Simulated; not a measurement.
## PbF2: pressure series

Take PbF$_{2}$ in the fluorite structure (space group Fm-3m, No. 225; a = 6.001 Å) as the base.

Cell and atoms are relaxed at each pressure.

Levels (PAW): PBE (420 eV, scalar-relativistic without spin-orbit coupling); PBEsol (420 eV, without spin-orbit coupling).

The base cell above is that of PBE; each level relaxes its own structures.

| case | band gap, PBE | band gap, PBEsol |
|---|---|---|
| pressure −2 GPa | 4.41 eV | 4.31 eV |
| pressure −1 GPa | 4.42 eV | ? |
| pressure 0.3 GPa | 4.42 eV | ? |
| pressure 0.7 GPa | 4.42 eV | 4.30 eV |
| pressure 1.5 GPa | 4.42 eV | 4.30 eV |
| pressure 3 GPa | 4.42 eV | 4.29 eV |
| pressure 5 GPa | 4.41 eV | ? |
| pressure 7.5 GPa | 4.40 eV | ? |
| pressure 10 GPa | 4.39 eV | 4.25 eV |

Problem. Complete the table.

Solution. 
- pressure −1 GPa, band gap, PBEsol: 4.31 eV
- pressure 0.3 GPa, band gap, PBEsol: 4.30 eV
- pressure 5 GPa, band gap, PBEsol: 4.28 eV
- pressure 7.5 GPa, band gap, PBEsol: 4.26 eV

PBE lies above PBEsol in every row, by about 0.1 eV to 0.14 eV. The trends differ slightly: from −2 GPa to 3 GPa the PBE gap stays almost flat, while the PBEsol gap falls slowly. Both are smallest at 10 GPa.

With Pb present, leaving out spin-orbit coupling can change the band edges. Load acts through the strain it causes; cell and atoms are relaxed under it. Stability against distortions was not tested. No other phases were tried under pressure.
